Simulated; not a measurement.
## 2 layers of AlN-ML, twisted by 32.2° from the antiparallel setting (AlN-ML a predicted or substrate-bound sheet, here free)

Calculation: PBE+D3(BJ) (plane waves to 420 eV, PAW). Scalar-relativistic, without spin–orbit coupling; PBE gaps are too small against experiment. Its k-point mesh 3×3×1, Fermi–Dirac width 0.01 eV. A dipole correction is on.

The gap between facing atomic planes is 2.07 Å, the step of the vacuum level across the stack (top less bottom) is 0.00 eV and the interaction energy of the frozen layers is -77.5 meV/Å². The bonding between the layers comes out as chemical, by the spacing and the binding; the sheets are no longer the free ones, the interaction energy without the D3 term at this geometry is -50.9 meV/Å² and the PBE gap over the mesh and listed points off it comes out as 2.10 eV. The valence and conduction edges under the vacuum level of the lower face is 5.05 and 2.95 eV.

```yaml
crystal:
  lattice:
    - [11.25443, 0.00000, 0.00000]
    - [-5.62722, 9.74663, 0.00000]
    - [0.00000, 0.00000, 21.50000]
  atoms:
    - { symbol: Al, position: [0.12879, 0.18144, 0.41871] }
    - { symbol: Al, position: [0.20016, 0.48575, 0.43050] }
    - { symbol: Al, position: [0.28560, 0.79984, 0.43050] }
    - { symbol: Al, position: [0.36103, 0.11006, 0.42780] }
    - { symbol: Al, position: [0.42667, 0.40801, 0.45176] }
    - { symbol: Al, position: [0.51425, 0.71440, 0.43050] }
    - { symbol: Al, position: [0.59199, 0.01866, 0.45176] }
    - { symbol: Al, position: [0.66667, 0.33333, 0.42783] }
    - { symbol: Al, position: [0.74903, 0.63897, 0.42780] }
    - { symbol: Al, position: [0.81856, 0.94735, 0.41871] }
    - { symbol: Al, position: [0.88994, 0.25097, 0.42780] }
    - { symbol: Al, position: [0.98134, 0.57333, 0.45176] }
    - { symbol: Al, position: [0.05265, 0.87121, 0.41871] }
    - { symbol: N, position: [0.18069, 0.05223, 0.41710] }
    - { symbol: N, position: [0.25491, 0.36176, 0.42327] }
    - { symbol: N, position: [0.33333, 0.66667, 0.42449] }
    - { symbol: N, position: [0.40842, 0.98103, 0.45114] }
    - { symbol: N, position: [0.48750, 0.28974, 0.42857] }
    - { symbol: N, position: [0.57261, 0.59158, 0.45114] }
    - { symbol: N, position: [0.63824, 0.89315, 0.42327] }
    - { symbol: N, position: [0.71026, 0.19775, 0.42857] }
    - { symbol: N, position: [0.80225, 0.51250, 0.42857] }
    - { symbol: N, position: [0.87154, 0.81931, 0.41710] }
    - { symbol: N, position: [0.94777, 0.12846, 0.41710] }
    - { symbol: N, position: [0.01897, 0.42739, 0.45114] }
    - { symbol: N, position: [0.10685, 0.74509, 0.42327] }
    - { symbol: Al, position: [0.88994, 0.63897, 0.57220] }
    - { symbol: Al, position: [0.98134, 0.40801, 0.54824] }
    - { symbol: Al, position: [0.20016, 0.71440, 0.56950] }
    - { symbol: Al, position: [0.81856, 0.87121, 0.58129] }
    - { symbol: Al, position: [0.05265, 0.18144, 0.58129] }
    - { symbol: Al, position: [0.28560, 0.48575, 0.56950] }
    - { symbol: Al, position: [0.51425, 0.79984, 0.56950] }
    - { symbol: Al, position: [0.12879, 0.94735, 0.58129] }
    - { symbol: Al, position: [0.36103, 0.25097, 0.57220] }
    - { symbol: Al, position: [0.59199, 0.57333, 0.54824] }
    - { symbol: Al, position: [0.42667, 0.01866, 0.54824] }
    - { symbol: Al, position: [0.66667, 0.33333, 0.57217] }
    - { symbol: Al, position: [0.74903, 0.11006, 0.57220] }
    - { symbol: N, position: [0.94777, 0.81931, 0.58290] }
    - { symbol: N, position: [0.01897, 0.59158, 0.54886] }
    - { symbol: N, position: [0.25491, 0.89315, 0.57673] }
    - { symbol: N, position: [0.87154, 0.05223, 0.58290] }
    - { symbol: N, position: [0.10685, 0.36176, 0.57673] }
    - { symbol: N, position: [0.33333, 0.66667, 0.57551] }
    - { symbol: N, position: [0.57261, 0.98103, 0.54886] }
    - { symbol: N, position: [0.18069, 0.12846, 0.58290] }
    - { symbol: N, position: [0.40842, 0.42739, 0.54886] }
    - { symbol: N, position: [0.63824, 0.74509, 0.57673] }
    - { symbol: N, position: [0.48750, 0.19776, 0.57143] }
    - { symbol: N, position: [0.71026, 0.51250, 0.57143] }
    - { symbol: N, position: [0.80224, 0.28974, 0.57143] }
```
